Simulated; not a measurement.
A self-consistent single point of Co (P-3m1, 2 atoms in the cell) with the unnamed code.

Computed with LDA (PW92), default PAW files made with PBE (plane waves; the unnamed code).

```xyz
2
Lattice="1.2613 -2.1846 0.0000 1.2613 2.1846 0.0000 0.0000 0.0000 4.0903" Properties=species:S:1:pos:R:3 pbc="T T T"
Co     1.2613     0.7282     1.0726
Co     1.2613    -0.7282     3.0678
```
Moments meant for the start (each program seeds them in its own way; μB, in the order of the atoms Co Co): 2.0 2.0.

Reference input (self-consistent single point, DFT, LDA (PW92), plane waves, default PAW files made with PBE): basis.ecutwfc = 420 eV; kpoints.mp_grid.grid = 15 15 8; hamiltonian.xc = lda; hamiltonian.pseudopotentials = {kind: paw} (the program's default PAW files); magnetization.spin_polarized = true; scf.occupations.method = fermi_dirac; scf.occupations.width = 0.1 eV. This run's input differs from it in these lines:

Unnamed-code input:
```diff
@@ -11,3 +11,3 @@
 kpoints:
-  mp_grid: { grid: [15, 15, 8] }
+  mp_grid: { grid: [24, 24, 13] }
 hamiltonian:
@@ -18,3 +18,3 @@
 scf:
-  occupations: { method: fermi_dirac, width: 0.1 }
+  occupations: { method: cold, width: 0.3 }
 output:
```

Output, abridged:

```
SCF iter   1: F=—  HF=-10124.933205 eV  |F-HF|=—  |Δ(HF+E_count)|=         —  Δρ=7.62e-2 (↑7.62e-2 ↓7.29e-2)  dr2=2.70e0  dr2_m=4.69e-2  M=3.340 μB ∫|m|=3.461 μB  β_m=0.30  ethr=3.10e-3  ⟨swp⟩=4.4  Hψ=116761  notcnv=0
Mixer restart at iter 1: flushing history
all-band conjugate gradients solve this SCF's bands
preconditioner: auto → none
   [... lines left out ...]
SCF iter  14: F=-10125.306366 eV  HF=-10125.306366 eV  |F-HF|=1.49e-8  |Δ(HF+E_count)|=   7.67e-7  S|Δr|=    0.00e0  Δρ=1.42e-5 (↑1.42e-5 ↓9.77e-6)  dr2=5.22e-8  dr2_m=1.33e-8  M=3.298 μB ∫|m|=3.545 μB  β_m=0.74  ethr=2.94e-10  ⟨swp⟩=4.4  Hψ=139041  notcnv=0
SCF iter  15: F=-10125.306366 eV  HF=-10125.306366 eV  |F-HF|=4.33e-9  |Δ(HF+E_count)|=   1.42e-8  S|Δr|=    0.00e0  Δρ=4.81e-6 (↑4.81e-6 ↓2.06e-6)  dr2=5.63e-9  dr2_m=7.04e-10  M=3.298 μB ∫|m|=3.545 μB  ethr=1.53e-10  ⟨swp⟩=2.2  Hψ=93658  notcnv=0
SCF 1 converged in 15 iterations: F = -10125.306366 eV  dr2 = 5.63e-9
the search or the solves at the SCF's close seem to have found levels that the self-consistency loop had missed (the run counts 1) …
Stability not checked (fill_not_monotonic)
an eigenvalue changed by more than its tolerance at an iteration that met the thresholds in force, so the SCF went on 1 time …
Magnetization: 3.2979 μB (18.6490 up, 15.3510 down)
   [... lines left out ...]
Absolute magnetization: 3.5455 μB (∫|ρ↑−ρ↓|, with the PAW one-centre terms)
Free energy (F): -10125.306366 eV
Fermi energy:    17.376449 eV
   [... lines left out ...]
  atom   2  Co    -0.00000000     0.00000000     0.16475724
--- Stress (GPa, compression-positive) ---
      -23.732677       0.000000       0.000000
        0.000000     -23.732677      -0.000000
        0.000000      -0.000000     -23.776637
  P = ⅓ Tr σ = -23.7473 GPa (-237.473 kbar)
  The stress holds the Pulay correction. Without it, at fixed plane waves, as pw.x and ABINIT print it: P = -24.0409 GPa
```

The run converged in 15 iterations. Against the reference run the free energy rises by 20.8 meV/atom, the pressure moves little (-23.69 to -23.75 GPa), the largest force goes from 0.202 to 0.165 eV/Å and the size of the net moment goes from 1.61 to 1.65 μB/atom.

The starting cell has typed, rounded lattice constants, without a prior relaxation at this level. Its lattice was rescaled by up to half a per cent. One atom was moved a little off its site on purpose. The magnetic order is the one reached from the typed start; others were not searched systematically. With a pressure of about -24 GPa the cell is away from its equilibrium volume at this level. The unnamed code's pressure includes its estimate of the finite-basis (Pulay) stress.

Cost on one core of a shared machine: roughly 3 min.
